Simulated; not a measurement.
A structure of (Pb,Sn)Se alloy cell Pb3SnSe4 (rock salt start) off equilibrium:

```yaml
crystal:
  lattice:
    - [0.00000, 6.17219, 6.17219]
    - [6.17261, -0.00015, 6.17234]
    - [6.17261, 6.17234, -0.00015]
  atoms:
    - { symbol: Pb, position: [0.00000, 0.00000, 0.00000] }
    - { symbol: Sn, position: [0.00000, 0.00000, 0.50000] }
    - { symbol: Sn, position: [0.00000, 0.50000, 0.00000] }
    - { symbol: Pb, position: [0.00000, 0.50000, 0.50000] }
    - { symbol: Pb, position: [0.50000, 0.00000, 0.00000] }
    - { symbol: Pb, position: [0.50000, 0.00000, 0.50000] }
    - { symbol: Pb, position: [0.50000, 0.50000, 0.00000] }
    - { symbol: Pb, position: [0.50000, 0.50000, 0.50000] }
    - { symbol: Se, position: [0.24754, 0.25000, 0.25000] }
    - { symbol: Se, position: [0.24874, 0.25126, 0.75126] }
    - { symbol: Se, position: [0.24874, 0.75126, 0.25126] }
    - { symbol: Se, position: [0.24754, 0.75000, 0.75000] }
    - { symbol: Se, position: [0.75246, 0.25000, 0.25000] }
    - { symbol: Se, position: [0.75126, 0.24874, 0.74874] }
    - { symbol: Se, position: [0.75126, 0.74874, 0.24874] }
    - { symbol: Se, position: [0.75246, 0.75000, 0.75000] }
```

Level of theory: PBE (plane waves to 420 eV, PAW). Spin–orbit coupling is left out. Its k-point mesh 4×4×4, Fermi–Dirac width 0.01 eV.

Q: What forces act on the atoms (eV/Å, in the order given), and what is the pressure?

A: 
```tsv
atom	Fx	Fy	Fz
Pb1	0.000	0.000	0.000
Sn2	0.000	0.000	0.000
Sn3	0.000	0.000	0.000
Pb4	0.000	0.000	0.000
Pb5	0.000	0.000	0.000
Pb6	0.000	0.000	0.000
Pb7	0.000	0.000	0.000
Pb8	0.000	0.000	0.000
Se9	0.000	-0.088	-0.088
Se10	0.088	0.000	0.000
Se11	0.088	0.000	0.000
Se12	0.000	-0.088	-0.088
Se13	0.000	0.088	0.088
Se14	-0.088	0.000	0.000
Se15	-0.088	0.000	0.000
Se16	0.000	0.088	0.088
```

Pressure: 0.19 GPa.
